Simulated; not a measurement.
The starting structures come from a database of crystals and need not be the phases stable at ambient conditions.

By PBEsol, the system below comes out a metal.

Number of open channels a spin (the run has no spin polarisation) at the Fermi level over the two-dimensional zone of InPd (Pm-3m, CsCl type, 2 atoms a cell, 17.5 Å³ an atom, -3 GPa at this level), current along the normal of (111), in fractions of the in-plane reciprocal vectors; no spin-orbit coupling.

The numbers are results of PBEsol (plane waves, PAW), not measurements.

```
|666666666666666666666666|
|666666696666666666636666|
|666666699666666666633666|
|666666666666666666630366|
|666666999999666666633336|
|366669999999996666366666|
|669969966666699699666666|
|666969966333669969666666|
|666669963333336996666666|
|666669963366633699666666|
|666669963366663369966666|
|666666966366666366966666|
|666666996336666336996666|
|666666699633666336996666|
|666666669963333336996666|
|666666696996633366996966|
|666666699699666666996996|
|366666366669999999996666|
|663333666666699999966666|
|666303666666666666666666|
|666633666666666699666666|
|666663666666666669666666|
|666666666666666666666666|
|666666366666666666366666|
```
Scale: ten equal steps from 0 (start of '0') to 3 (end of '9'), in the order '0123456789'; x runs from -0.500 to 0.458, y from -0.500 (bottom) to 0.458 (top).

Problem. The cell's area is 18.54 Å². Estimate the mean number of channels and the conductance per area of one spin.

Solution. Mean 2.05 channels, under 1 % of the zone closed (the two points marked '0'); G/A = 3.874 × 10⁻⁵ S × 2.05 / 18.54 Å² = 0.43 × 10¹⁵ S/m².
